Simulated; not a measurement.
# A self-consistent single point of CdIn₂O₄ (Fd-3m, 14 atoms in the cell) with the unnamed code

Level of theory: PBE, PAW files (plane waves; the unnamed code).

Input as run:

Unnamed-code input:
```yaml
# CdIn2O4
crystal:
  lattice:
    - [0.00000000, 4.61102000, 4.61102000]
    - [4.61102000, 0.00000000, 4.61102000]
    - [4.61102000, 4.61102000, 0.00000000]
  atoms:
    - { symbol: Cd, position_ang: [2.30551000, 2.30551000, 2.30551000] }
    - { symbol: Cd, position_ang: [0.00000000, 0.00000000, 0.00000000] }
    - { symbol: In, position_ang: [5.76377500, 3.45826500, 3.45826500] }
    - { symbol: In, position_ang: [3.45826500, 3.45826500, 5.76377500] }
    - { symbol: In, position_ang: [3.45826500, 5.76377500, 3.45826500] }
    - { symbol: In, position_ang: [5.76377500, 5.76377500, 5.76377500] }
    - { symbol: O, position_ang: [7.94709297, 7.94709297, 7.94709297] }
    - { symbol: O, position_ang: [3.58045703, 5.64158297, 5.64158297] }
    - { symbol: O, position_ang: [5.88596703, 5.88596703, 7.94709297] }
    - { symbol: O, position_ang: [5.64158297, 3.58045703, 5.64158297] }
    - { symbol: O, position_ang: [7.94709297, 5.88596703, 5.88596703] }
    - { symbol: O, position_ang: [3.58045703, 3.58045703, 3.58045703] }
    - { symbol: O, position_ang: [5.88596703, 7.94709297, 5.88596703] }
    - { symbol: O, position_ang: [5.64158297, 5.64158297, 3.58045703] }
basis:
  ecutwfc: 420.0 eV
kpoints:
  mp_grid:
    grid: [6, 6, 6]
hamiltonian:
  xc: pbe
  pseudopotentials:
    paw: { folder: ./paw }
    kind: paw
scf:
  occupations:
    method: fixed
output:
  forces: true
  eigenvalues: true
  stress: true
```

Log, with long lists cut:

```
WARN dft: RAYON_NUM_THREADS=1 ignored (pool sized by the plan → 1); use --threads N
Pseudopotentials: kind: paw
Pseudopotential: Cd, paw, valence charge 20
Pseudopotential: In, paw, valence charge 13
Pseudopotential: O, paw, valence charge 6
Crystal: 14 atoms, lattice volume = 196.074 Å³
Basis set: ecut = 420 eV, 3839 PW (Γ), exchange–correlation on 90×90×90 points (8 copies of the dense FFT grid, shifted against one another)
Bands: 84, of which v1, the nominal top of the filled ones, is band 70 counted from 1 (69 counted from 0)
Symmetry: 48 space group operations
Space group: Fd-3m (ITA 227), of the structure as read, at distance tolerance 5.8e-5 Å
k-points: 16 of 216
Initial density: superposition of atomic densities (chi_scale 0.1, normalization cell, long waves kept (reshape's long-wave potential 0.14 eV rms))
Initial wavefunctions: pseudopotential atomic-orbital guess
Eigensolver: davidson
Functional: x = pbe(κ = 0.804, μ = 0.2195149727645171), c = pbe(β = 0.06672455060314922)
SCF iter   1: F=—  HF=-43442.956340 eV  |F-HF|=—  |Δ(HF+E_count)|=         —  Δρ=7.22e-2  dr2=8.04e0  ethr=3.10e-3  ⟨swp⟩=4.9  Hψ=4110  notcnv=0  defer=192
all-band conjugate gradients solve this SCF's bands
preconditioner: auto → Resta (q_TF=auto, 2.579 Å⁻¹)
SCF iter   2: F=—  HF=-43440.736022 eV  |F-HF|=—  |Δ(HF+E_count)|=    2.22e0  Δρ=2.98e-2  dr2=1.45e0  ethr=3.10e-3  ⟨swp⟩=2.5  Hψ=2737  notcnv=0  defer=167
SCF iter   3: F=—  HF=-43440.465473 eV  |F-HF|=—  |Δ(HF+E_count)|=   2.71e-1  Δρ=1.05e-2  dr2=1.62e-1  ethr=1.04e-3  ⟨swp⟩=2.0  Hψ=1822  notcnv=0  defer=191
SCF iter   4: F=—  HF=-43440.470812 eV  |F-HF|=—  |Δ(HF+E_count)|=   5.34e-3  Δρ=3.54e-3  dr2=3.00e-2  ethr=1.16e-4  ⟨swp⟩=2.0  Hψ=2068  notcnv=0  defer=192
SCF iter   5: F=—  HF=-43440.473496 eV  |F-HF|=—  |Δ(HF+E_count)|=   2.68e-3  Δρ=1.47e-3  dr2=3.56e-3  ethr=2.14e-5  ⟨swp⟩=2.1  Hψ=2228  notcnv=0  defer=192
SCF iter   6: F=—  HF=-43440.477128 eV  |F-HF|=—  |Δ(HF+E_count)|=   3.63e-3  Δρ=3.60e-4  dr2=2.25e-4  ethr=2.54e-6  ⟨swp⟩=2.0  Hψ=1816  notcnv=0  defer=192
SCF iter   7: F=—  HF=-43440.477365 eV  |F-HF|=—  |Δ(HF+E_count)|=   2.36e-4  Δρ=9.06e-5  dr2=1.77e-5  ethr=1.61e-7  ⟨swp⟩=2.0  Hψ=2133  notcnv=0  defer=148
SCF iter   8: F=—  HF=-43440.477630 eV  |F-HF|=—  |Δ(HF+E_count)|=   2.65e-4  Δρ=1.91e-5  dr2=8.40e-7  ethr=1.26e-8  ⟨swp⟩=2.0  Hψ=2232  notcnv=0  defer=104
SCF iter   9: F=-43440.477631 eV  HF=-43440.477631 eV  |F-HF|=3.78e-8  |Δ(HF+E_count)|=   9.77e-7  Δρ=3.93e-6  dr2=3.34e-8  ethr=7.14e-11  ⟨swp⟩=10.8  Hψ=6590  notcnv=0
SCF 1 converged in 9 iterations: F = -43440.477631 eV  dr2 = 3.34e-8
SCF converged after 9 iterations
Free energy (F): -43440.477631 eV
Harris-Foulkes:  -43440.477631 eV  (|F-HF|=3.78e-8)
Internal energy: -43440.477631 eV  (E = F + TS)
E sigma→0 (E₀):  -43440.477631 eV
Fermi energy:    8.460203 eV
--- Per-component energies (eV) ---
  E_band       = -891.611502
  E_kinetic    = 3110.508501
  E_local      = -13177.749101  (includes V_loc(G=0)·N_el)
  E_nonlocal   = 1982.837425
  E_hartree    = 5631.194346
  E_xc         = -1449.810208
  E_vxc        = -1472.090963  (∫ρ·V_xc dr)
  E_paw        = -26358.144011  (= ΣΔE_a)
  E_vpaw       = -2597.507619  (= ΣTr[D̂ρ^β])
  E_aug_tail   = 0.006740  (compensation charges beyond the density's cutoff)
  E_ewald      = -13179.321324
  E_smearing   = -0.000000  (= −TS)
  E_closure    = 0.000000  (closes the sum)
  Σ components = -43440.477631   (vs F -43440.477631, Δ=0.00e0)
--- Forces (eV/Å), atoms counted from 1 ---
  atom   1  Cd    -0.00000000    -0.00000000    -0.00000000
  atom   2  Cd     0.00000000    -0.00000000     0.00000000
  atom   3  In    -0.00000000     0.00000000    -0.00000000
  atom   4  In    -0.00000000     0.00000000    -0.00000000
  atom   5  In    -0.00000000    -0.00000000    -0.00000000
  atom   6  In    -0.00000000     0.00000000     0.00000000
  atom   7  O      0.11412034     0.11412034     0.11412034
  atom   8  O     -0.11412034     0.11412034     0.11412034
  atom   9  O     -0.11412034    -0.11412034     0.11412034
  atom  10  O      0.11412034    -0.11412034     0.11412034
  atom  11  O      0.11412034    -0.11412034    -0.11412034
  atom  12  O     -0.11412034    -0.11412034    -0.11412034
  atom  13  O     -0.11412034     0.11412034    -0.11412034
  atom  14  O      0.11412034     0.11412034    -0.11412034
  max |Σ_I F_I| component: 2.08e-16 eV/Å
--- Stress (GPa, compression-positive) ---
        4.416012       0.000000       0.000000
       -0.000000       4.416012      -0.000000
       -0.000000      -0.000000       4.416012
  P = ⅓ Tr σ = 4.4160 GPa (44.160 kbar)
  The stress holds the Pulay correction. Without it, at fixed plane waves, as pw.x and ABINIT print it: P = 4.1059 GPa
--- Band table (eV; the first three rows and the last of 16) ---
  k-point 0: bands = ["-91.2724", "-91.2724", "-52.3605", "-52.3605", "-52.3605", "-52.3603", "-52.3603", "-52.3603", "-8.8801", "-8.2898", "-8.2898", "-8.2898", "-8.0030", "-7.7597", "-7.7597", "-7.7597", "-3.8289", "-3.8083", "-3.8083", "-3.5781", [...]
  k-point 1: bands = ["-91.2724", "-91.2724", "-52.3605", "-52.3605", "-52.3605", "-52.3603", "-52.3602", "-52.3602", "-8.8358", "-8.2908", "-8.2642", "-8.2642", "-8.0369", "-7.7949", "-7.7949", "-7.7831", "-3.8032", "-3.7800", "-3.7800", "-3.5724", [...]
  k-point 2: bands = ["-91.2724", "-91.2724", "-52.3605", "-52.3605", "-52.3605", "-52.3603", "-52.3602", "-52.3602", "-8.7252", "-8.2896", "-8.1974", "-8.1974", "-8.1433", "-7.8803", "-7.8803", "-7.8159", "-3.7418", "-3.7314", "-3.7314", "-3.5587", [...]
  k-point 15: bands = ["-91.2724", "-91.2724", "-52.3605", "-52.3605", "-52.3604", "-52.3604", "-52.3602", "-52.3602", "-8.4520", "-8.4520", "-8.1359", "-8.1359", "-8.0222", "-8.0222", "-7.9902", "-7.9902", "-3.6162", "-3.6162", "-3.5996", [...]
```

The run converged in 9 iterations.

The starting cell comes from a database of computed structures (which also holds hypothetical and non-ambient phases and stackings), without a prior relaxation at this level. With a pressure of about 4 GPa the cell is away from its equilibrium volume at this level. The unnamed code's pressure includes its estimate of the finite-basis (Pulay) stress.
